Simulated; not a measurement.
**Band offsets of KTaO3 against BaHfO3**

Offsets in eV, KTaO3 less BaHfO3, by the potential line-up in superlattices of n layers of BaHfO3 and m of KTaO3; cells without a usable line-up are left out; lattices are PBE's; HSE06 edges stand on the PBE line-up; where a layer carries a field, the mean of both interfaces. Materials are held in the type named, stable or not. Perovskites are untilted by symmetry. BaHfO3 is cubic in bulk; KTaO3 is stretched in plane to BaHfO3's 4.21 Å and so tetragonal (c = 3.97 Å in bulk). The (001) planes of KTaO3 are charged (KO−, TaO2+) and those of BaHfO3 formally neutral, so each superlattice has two unlike polar interfaces, HfO2/KO and TaO2/BaO, and the offsets are means over the two.

Methods: PBE (plane waves to 420 eV, PAW); HSE06 (plane waves to 420 eV, PAW). Geometries and values that name no level are of the first. No spin–orbit coupling; the runs are not spin-polarised. HSE06 ran on meshes of its own (5×5×5); its edges and gaps are taken over the mesh and over extra points off it, mostly where PBE has its edges.

```csv
type and plane,in-plane lattice,n/m,interfaces,ΔEv PBE,ΔEc PBE,ΔEv HSE06,ΔEc HSE06
(1) cubic perovskite (001),BaHfO3,4/4,plain,+0.21,-1.54,+0.20,-1.82
(2) cubic perovskite (001),BaHfO3,4/5,plain,+0.20,-1.55,+0.19,-1.83
(3) cubic perovskite (001),BaHfO3,5/4,plain,+0.22,-1.53,+0.21,-1.81
```
